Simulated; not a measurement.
Short convergence ladders for a (001) slab of ZrC (cut from a parent of space group no. 225; 8 atoms in the cell)

```
CELL_PARAMETERS angstrom
      3.33337     0.00000     0.00000
     -3.33337     3.33337     0.00000
      0.00000     0.00000    21.07120
ATOMIC_POSITIONS crystal
  C  0.00000 0.50000 0.44407
  C  0.00000 0.00000 0.33221
  C  0.00000 0.50000 0.66779
  C  0.00000 0.00000 0.55593
  Zr 0.00000 0.00000 0.44407
  Zr 0.00000 0.50000 0.33221
  Zr 0.00000 0.00000 0.66779
  Zr 0.00000 0.50000 0.55593
```

Base method: PBE (plane waves, PAW).

Base settings: basis.ecutwfc = 30.9 Ry; kpoints.mp_grid.grid = 13 13 1; hamiltonian.xc = pbe; hamiltonian.pseudopotentials = {kind: paw} (the program's default PAW files); scf.occupations.method = fermi_dirac; scf.occupations.width = 0.0073 Ry.

The count of work is k-points × plane waves × bands × iterations; it is no time. Core times come from one kind of shared machine, to one figure; runs under 30 s give none.

**The plane-wave cutoff**

The mesh stays at the base's, so the ladder's end is converged at best in this setting alone.

Only quantities that move along the ladder and can be compared are tabulated.

```tsv
basis.ecutwfc	free energy less the last step's (meV/atom)	largest difference of a force vector from the last step's (eV/Å)	count of work / last
15.4 Ry	1058.99	0.143	0.14
18.4 Ry	337.56	0.125	0.19
21.7 Ry	85.28	0.039	0.21
26.1 Ry	13.77	0.005	0.28
30.9 Ry	1.69	0.000	0.36
37.1 Ry	0.24	0.000	0.47
46.3 Ry	0.09	0.000	0.65
61.7 Ry	0.00	0.000	1.0
```

Coarsest basis.ecutwfc that holds the forces within 0.01 eV/Å of the last step, with all finer ones: 26.1 Ry, at 0.28 of the last step's count of work; the step before is off by 0.039 eV/Å.

Coarsest basis.ecutwfc that holds the free energy within 1 meV/atom of the last step, with all finer ones: 37.1 Ry; the step before is off by 1.7 meV/atom.

**The depth of the relaxed slab**

On a (001) slab of ZrC (cut from a parent of space group no. 225; 4 atoms in the cell), and deeper slabs.

In this ladder: relax = atoms; relax.f_tol = 0.02 eV/Å.

Surface energy = (E_slab − N e_bulk)/2A, with e_bulk from the bulk crystal on its finest mesh (413 k-points); errors per atom of slab and bulk, whose meshes differ, grow with N.

The mesh stays at the base's, so the ladder's end is converged at best in this setting alone.

Only quantities that move along the ladder and can be compared are tabulated.

```csv
atoms,surface energy (J/m²),relaxation steps,core time / last (rough)
4,1.659,5,–
12,1.593,5,0.2
16,1.591,5,0.4
20,1.593,8,1
```

Smallest size that holds the surface energy within 0.01 J/m² of the last step, with all finer ones: 12, at about 0.2 of the last step's time; the step before is off by 0.066 J/m².

On the base run: the starting cell has typed, rounded lattice constants, without a prior relaxation at this level. The slab is cut from that crystal, and its faces are unrelaxed. Its lattice was rescaled by up to half a per cent. Spin polarisation is off, though cut faces can carry moments; the slab shows no gap. In the base run, forces exceed 1 eV/Å.

Keys are those of the program.
